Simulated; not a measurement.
## Energy from pressure between two volumes: AlN (R3m, 2 atoms in the cell)

```xyz
2
Lattice="0.0000 2.2010 2.2010 2.2010 0.0000 2.2010 2.2010 2.2010 0.0000" Properties=species:S:1:pos:R:3 pbc="T T T"
Al     0.0289     0.0289     0.0289
N      1.1005     1.1005     1.1005
```

Method: PBEsol, PAW files made with PBE (plane waves).

Settings: basis.ecutwfc = 1010 eV; kpoints.mp_grid.grid = 10 10 10; hamiltonian.xc = pbesol; hamiltonian.pseudopotentials = {kind: paw} (the program's default PAW files); scf.occupations.method = fermi_dirac; scf.occupations.width = 0.05 eV. This cutoff ends a ladder whose last two steps agree within 1 meV/atom.

The second cell is the first with its lattice scaled by 0.98, at the same fractional positions.

The starting cell has typed, rounded lattice constants, without a prior relaxation at this level. Its lattice was rescaled by up to half a per cent. One atom was moved a little off its site on purpose. The program's pressure includes its estimate of the finite-basis (Pulay) stress.

| cell | volume (Å³/atom) | pressure (GPa) | F less the first cell's (meV/atom) |
|---|---|---|---|
| first | 10.6618 | -2.97 | 0.00 |
| second | 10.0348 | 9.92 | ? |

Question: Estimate the energy of the second cell from the pressures, and the bulk modulus between the two volumes.

Answer: With P = −dF/dV, the trapezoid gives ΔF ≈ −(P₁ + P₂)/2 · ΔV = −(3.475 GPa) · (-0.6270 Å³) = 13.60 meV/atom (1 eV/Å³ = 160.22 GPa). The modulus at fixed fractional positions is B = −ΔP/Δln V = 213 GPa, a mean over the interval. P(V) is curved, so the trapezoid lies high by about |ΔV|³·B·(1 + B′)/(12·V̄²) = 1.27 meV/atom for an assumed B′ = 4, which leaves 12.33 meV/atom. The runs gave 12.37 meV/atom, a miss of 0.04 meV/atom. Cases were kept where this miss is small, so the page shows the method and is no test of it.

Left out of this page: 15 runs of the series outside the window shown, repeating another row's setting, or not comparable.

Keys are those of the program.
